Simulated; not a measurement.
Effect of biaxial strain −0.62 %, plane normal [001], relaxed out of plane on In2S3

The parent structure is In$_{2}$S$_{3}$ in the corundum structure (space group R-3c, No. 167; a = 6.574 Å, c = 17.608 Å (hexagonal axes); a cell from a computed database, its experimental status unchecked). Axes: x lies along a and z along c of the hexagonal cell.

The change: biaxial strain −0.62 %, plane normal [001], relaxed out of plane (Cartesian); in-plane vectors clamped, the third vector and the atoms free.

All numbers come from Kohn–Sham DFT with the PBEsol functional, run with PAW and 420 eV plane waves, without spin-orbit coupling. Settings: 6×6×6 k-points, 0.05 eV Fermi–Dirac smearing.

| quantity | base | changed | shift |
|---|---|---|---|
| volume per atom | 21.96 Å³ | 21.82 Å³ | -0.14 Å³ |
| energy relative to the base (free energy F) | 0 meV/atom | +0.8 meV/atom | +0.8 meV/atom |
| pressure (mean of the normal stresses, compression positive) | 0.0 kbar | 6.2 kbar | +6.2 kbar |
| band gap | 0.45 eV | 0.49 eV | +0.04 eV |
| gap character | indirect, k = (0, 0.167, -0.167) in the run's primitive reciprocal basis → Γ | indirect, k = (0.167, 1/3, 0) in the run's primitive reciprocal basis → Γ | none: the two runs use different primitive cells, and the two k are symmetry-equivalent |
| smallest direct gap | 0.68 eV | 0.72 eV | +0.04 eV |
| out-of-plane strain | – | +0.60 % | – |
| mean in-plane stress (compression positive) | – | +0.9 GPa | – |

Final structure (turned so that z lies along the plane normal):

```xyz
10
Lattice="6.5328 0.0000 0.0000 3.2664 5.6576 0.0000 3.2664 -1.8859 5.9044" Properties=species:S:1:pos:R:3 pbc="T T T"
In     3.2664     1.8859     0.3824
In     9.7992     1.8859     5.5220
In     6.5328     0.0000     2.5698
In     6.5328     3.7717     3.3346
S      8.4753     0.0000     4.4283
S      4.5903     3.7717     1.4761
S      5.5616     1.6822     4.4283
S      7.5040     2.0895     1.4761
S      8.8280     3.9753     4.4283
S      4.2376    -0.2036     1.4761
```

Stability against distortions was not tested.
